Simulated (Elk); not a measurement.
## Short convergence ladders for PbTe (I4mm, 2 atoms in the cell)

```xyz
2
Lattice="0.0000 3.2203 3.2203 3.2203 0.0000 3.2203 3.2203 3.2203 0.0000" Properties=species:S:1:pos:R:3 pbc="T T T"
Te     3.2203     3.2203     3.2703
Pb     0.0000     0.0000     0.0000
```

Base method: Elk 10.2.4 with PBE, all-electron FP-LAPW, Elk's shipped species files, APW+lo basis with extra local orbitals.

Base settings: xctype = 20; rgkmax = 8; swidth = 0.00183747 Ha; ngridk = 3 3 3; gmaxvr = 16 1/bohr; nxlo = 2; lorbcnd = true; lmaxi = 2; maxscl = 100.

Core times come from one kind of shared machine, to one figure; runs under 30 s give none.

**The k-point mesh**

Only quantities that move along the ladder and can be compared are tabulated.

| ngridk | free energy less the last step's (meV/atom) | core time / last (rough) |
|---|---|---|
| 2 2 2 | 843.53 | – |
| 3 3 3 | -21.82 | – |
| 4 4 4 | 5.17 | – |
| 5 5 5 | 0.50 | 0.4 |
| 6 6 6 | 0.66 | 0.4 |
| 7 7 7 | 0.07 | 0.7 |
| 8 8 8 | 0.35 | 0.7 |
| 9 9 9 | 0.00 | 1 |

Coarsest ngridk that holds the free energy within 1 meV/atom of the last step, with all finer ones: 5 5 5, at about 0.4 of the last step's time; the step before is off by 5.2 meV/atom.

**Shifted k-point meshes**

In this ladder: vkloff = 0.5 0.5 0.5.

PbTe has its band edges at L. With this shift, meshes of odd count hold L and those of even count miss it, so the even ones give too wide a gap.

Only quantities that move along the ladder and can be compared are tabulated.

| ngridk | free energy less the last step's (meV/atom) | gap on the mesh (eV) | core time / last (rough) |
|---|---|---|---|
| 2 2 2 | -279.76 | 2.821 | – |
| 3 3 3 | 39.51 | 0.710 | – |
| 4 4 4 | -3.49 | 1.334 | 0.3 |
| 5 5 5 | 0.17 | 0.715 | 0.7 |
| 6 6 6 | 0.00 | 1.083 | 1 |

Coarsest ngridk that holds the free energy within 0.5 meV/atom of the last step, with all finer ones: 5 5 5; the step before is off by 3.5 meV/atom.

The gap on the mesh jumps up and down from mesh to mesh; it is no smooth measure of convergence.

**The width of Fermi-Dirac smearing**

The mesh stays at the base's, so the ladder's end is converged at best in this setting alone.

Only quantities that move along the ladder and can be compared are tabulated.

| swidth | free energy less the last step's (meV/atom) |
|---|---|
| 0.0367493 Ha | -659.40 |
| 0.0183747 Ha | -82.97 |
| 0.00734986 Ha | -1.32 |
| 0.00367493 Ha | 0.04 |
| 0.000734986 Ha | 0.00 |

Widest swidth that holds the free energy within 1 meV/atom of the last step, with all finer ones: 0.00367493 Ha; the step before is off by 1.3 meV/atom.

On the base run: the starting cell has typed, rounded lattice constants, without a prior relaxation at this level. Its lattice was rescaled by up to half a per cent. One atom was moved a little off its site on purpose. Spin-orbit coupling is off. Values depend on the basis (sphere radii, cutoffs, local orbitals), which need not be converged. The base mesh misses L and gives a gap of 1.84 eV, against 0.71 eV on the 8 8 8 mesh, so the smearing ladder can understate the effect of wide smearing on a dense mesh.
